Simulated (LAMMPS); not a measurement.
LAMMPS 22 Jul 2025, classical MD, Tersoff (SiO.tersoff): SiO2, 1536 atoms.

```json
{
  "task": "MD, nve",
  "potential": "Tersoff, SiO.tersoff",
  "copies_of_the_repeat_unit": "4×4×4",
  "shape (slab and sphere leave vacuum in the box)": "bulk",
  "steps": "2000",
  "timestep": "1 fs",
  "thermo": "50",
  "newton": "on (default)",
  "atom_modify sort (bins of 2 Å where set)": "1000 (default)",
  "comm_style": "brick (default)",
  "box": "29.2 × 29.2 × 29.2 Å",
  "start": "generated ideal β-cristobalite lattice, warmed in an untimed run"
}
```

All runs start from one configuration, warmed at this fixed volume for 1000 steps under a thermostat at 900 K. The run at a skin of 2 Å has a mean temperature of 915 K and a mean pressure of 0.2 GPa.

One run each, on a shared machine, so no times are given.

With neigh_modify every 1 delay 0 check yes, skins of 0.1, 0.3, 0.5, 1, 1.5, 2, 3 Å were run. Further schedules:
- skin 2 Å, every 1 delay 10 check yes
- skin 1 Å, every 1 delay 10 check yes
- skin 2 Å, every 100 delay 0 check no
- skin 0.3 Å, every 20 delay 0 check no
- skin 0.3 Å, every 10 delay 0 check yes
- skin 0.3 Å, every 100 delay 0 check no
- skin 1 Å, every 10 delay 0 check yes

A schedule rebuilds too seldom if it shows a dangerous build, rebuilds less often than the check at every step does at that skin, or fails.

Q: Which schedules can miss pairs here, and how do rebuilds depend on the skin?

A: With the check at every step the rebuilds are 995 at 0.1 Å, 346 at 0.3 Å, 209 at 0.5 Å, 99 at 1 Å, 61 at 1.5 Å, 37 at 2 Å, 11 at 3 Å. Too seldom: skin 2 Å, every 100 delay 0 check no; skin 0.3 Å, every 20 delay 0 check no; skin 0.3 Å, every 10 delay 0 check yes; skin 0.3 Å, every 100 delay 0 check no; skin 1 Å, every 10 delay 0 check yes.

```tsv
setting	rebuilds	dangerous builds	list entries an atom	change of the total energy (meV/atom)
skin 0.1 Å, every 1 delay 0 check yes	995	—	6.49	+0.049
skin 0.3 Å, every 1 delay 0 check yes	346	—	6.89	+0.049
skin 0.5 Å, every 1 delay 0 check yes	209	—	7.91	+0.049
skin 1 Å, every 1 delay 0 check yes	99	—	10.4	+0.049
skin 1.5 Å, every 1 delay 0 check yes	61	—	17.8	+0.049
skin 2 Å, every 1 delay 0 check yes	37	—	24.0	+0.049
skin 3 Å, every 1 delay 0 check yes	11	—	53.2	+0.049
skin 2 Å, every 1 delay 10 check yes	37	0	24.0	+0.049
skin 1 Å, every 1 delay 10 check yes	99	0	10.4	+0.049
skin 2 Å, every 100 delay 0 check no	20	not counted	24.0	+0.049
skin 0.3 Å, every 20 delay 0 check no	100	not counted	6.90	+0.049
skin 0.3 Å, every 10 delay 0 check yes	200	200	6.90	+0.049
skin 0.3 Å, every 100 delay 0 check no	20	not counted	6.90	+0.049
skin 1 Å, every 10 delay 0 check yes	83	0	10.3	+0.049
```

Where the energy changes as in the checked runs, the late rebuilds cost nothing that shows in this run. List entries are as LAMMPS prints them (Ave neighs/atom).
